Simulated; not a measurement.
## Worked sum: formation energy of the neutral O_i + 2 V_O in TiO2 (anatase, I4₁/amd)

This concerns the formation energy of the neutral O_i + 2 V_O in TiO2 (anatase, I4₁/amd). On balance just one O is missing: this is a single oxygen vacancy beside which a neighbouring O has moved off its site (a split vacancy), not three independent defects. Reaction: 36 TiO2 (anatase) → cell A + 1/2 O2 (gas).

A: a supercell of 108 sites of TiO2 (anatase, I4₁/amd) with two empty O sites amid 3 Ti; O off the lattice sites (2 Ti at 1.81 Å); the closest two of these centres are 0.9 Å apart, the farthest 2.5 Å; partly filled levels (a metallic host or states in the gap) with PBE; spin state with PBE: run without spin.

Setting: static, neutral cells (PAW) whose structures rest at the PBE level. The program runs with its default PAW set. Other levels take these structures. The lattices are those relaxed with PBE, so at other levels the solids can be strained, which adds to the spread. Larger cells are relaxed from a start prepared with the learned potential CHGNet, on a coarser mesh till forces fall under 0.03 eV/Å, which some starts already meet. A dispersion term (D3(BJ), or D4 for r2SCAN) was computed beside these levels and is taken off wherever the name lacks it. Mesh and cell size may move defect energies by 0.1 eV or more. The value holds for the reservoirs listed; other chemical potentials shift it.

Total energies of the cells in eV, at zero smearing width. They compare only within one column; the weights balance every element.

```json
[
 {"cell": "A: TiO2:O_i + 2 V_O", "atoms": "107", "weight": "+1", "PBE": "-130425.82672", "PBE+D3(BJ)": "-130449.30668"},
 {"cell": "TiO2 (anatase)", "atoms": "108", "weight": "−1", "PBE": "-130995.00172", "PBE+D3(BJ)": "-131018.69862"},
 {"cell": "O2 (gas)", "atoms": "2", "weight": "+1/2", "PBE": "-1129.93688", "PBE+D3(BJ)": "-1129.94420"}
]
```

PBE: (-130425.82672) − (-130995.00172) + 1/2 × (-1129.93688) = 4.207 eV.

PBE+D3(BJ): (-130449.30668) − (-131018.69862) + 1/2 × (-1129.94420) = 4.420 eV.
